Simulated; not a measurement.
Model: Cu(111), 3x3 cell, 3 layers, lowest layer fixed; cell 7.6 x 7.6 Å at 60°; about 4 Å thick over the host's atoms, 9 atoms held. These are PBE-D3(BJ) (plane waves to 420 eV, PAW) values and carry that method's errors. Sampling: 4x4x1 k points. The slab states were run without spin polarisation. No Hubbard U. Slab thickness, cell and mesh are as stated and are not converged limits. All energies are electronic energies at 0 K, without vibrations. Each state was relaxed from one prepared geometry.

One MoCl5 a cell is brought to Cu(111). Relaxed result near the molecule:

| atom | x (Å) | y (Å) | z (Å) |
|---|---|---|---|
| Cu(0) | 3.784 | 6.561 | 5.231 |
| Cu(3) | 1.251 | 2.187 | 5.132 |
| Cu(6) | 2.508 | 4.353 | 5.219 |
| Cu(9) | 6.305 | 6.554 | 5.159 |
| Cu(12) | 3.783 | 2.183 | 5.163 |
| Cu(15) | 5.013 | 4.383 | 4.944 |
| Cu(18) | 5.043 | 0.000 | 5.051 |
| Cu(21) | 6.294 | 2.198 | 5.139 |
| Cu(24) | 7.542 | 4.366 | 5.138 |
| Mo(a0) | 4.479 | 4.649 | 7.361 |
| Cl(a1) | 4.994 | 2.200 | 7.229 |
| Cl(a2) | 3.908 | 6.928 | 7.551 |
| Cl(a3) | 4.993 | 4.367 | 9.591 |
| Cl(a4) | 6.859 | 5.442 | 7.218 |
| Cl(a5) | 2.219 | 4.007 | 7.533 |

### Question
What is the adsorption energy against the free MoCl5 and the slab before, and how much of it is dispersion?

### Answer
-3.08 eV (negative: bound); the D3 term gives -1.97 eV of it, the free MoCl5 being spin-polarised. Bonds to the surface: Cu(0)-Cl(a2) 2.35 Å, Cu(6)-Cl(a5) 2.36 Å, Cu(9)-Cl(a4) 2.41 Å, Cu(12)-Cl(a1) 2.40 Å, Cu(15)-Mo(a0) 2.49 Å, Cu(21)-Cl(a1) 2.46 Å, Cu(24)-Cl(a4) 2.44 Å.

Here MoCl5 is the monomer.
